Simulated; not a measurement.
**Al2CdS4, response to strain**

Consider Al2CdS4 (space group I-4, No. 82; a = 5.521 Å, c = 10.154 Å). Axes: x, y, z lie along a, b, c of the conventional cell.

Strains are applied to the cell and any free atomic positions relax.

All numbers come from PBEsol (PAW, no SOC).

Notes on the quantities. energy relative to the base: free energy F.

```csv
uniaxial strain ε_zz (%),energy relative to the base (meV/atom)
-3,3.5
-2.25,?
-1.5,0.9
-0.75,0.2
0,0.0
```

Problem. Fit ΔE = Aε² + Bε³ (ε in %) to the rows shown and predict the withheld row.

Solution. Least squares on the printed values gives A = 0.403 and B = 0.0046 meV/atom (largest residual 0.0 meV/atom); this predicts 2.0 meV/atom, and the run gives 2.0 meV/atom, in agreement.

No phonon test of stability was made.
